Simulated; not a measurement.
Migration of Zn vacancy, charge -2, in different hosts. Level of theory: PBE, PAW (plane waves to 420 eV).

Each figure is the lowest single hop between equivalent sites among the routes that converged and passed our checks, counted from the lowest site run. It need not be the barrier to long-range diffusion, and untried routes may lie lower. Climbing-image NEB, static nuclei, fixed cells, no finite-size correction; on the finer meshes named, energies are single points at the band's geometries. Saddle orders were checked for a part of the study's bands only and are not shown. Vacancies start on their lattice site; split forms were not set up. Charge states are imposed.

| Host | Route | Hop (Å) | Neighbours at the saddle | Barrier (eV) | Cell |
|---|---|---|---|---|---|
| spinel ZnGa2O4 | a nearby Zn jumps into the vacancy | 3.60 | 3 O at 2.02, 3 O at 2.43 Å | 0.73 | 56 sites, 2×2×2 shifted |
| wurtzite ZnO | a nearby Zn jumps into the vacancy | 3.16 | O at 1.80, O at 1.88 Å | ___ | 72 sites, 2×2×2 shifted along c |
| zinc-blende ZnS | a nearby Zn jumps into the vacancy | 3.70 | S at 2.22, 3 S at 2.69, S at 2.69 Å | 1.27 | 64 sites, 2×2×2 shifted |

Q: Complete the blanks.

A: 
- wurtzite ZnO, Barrier (eV): 0.88
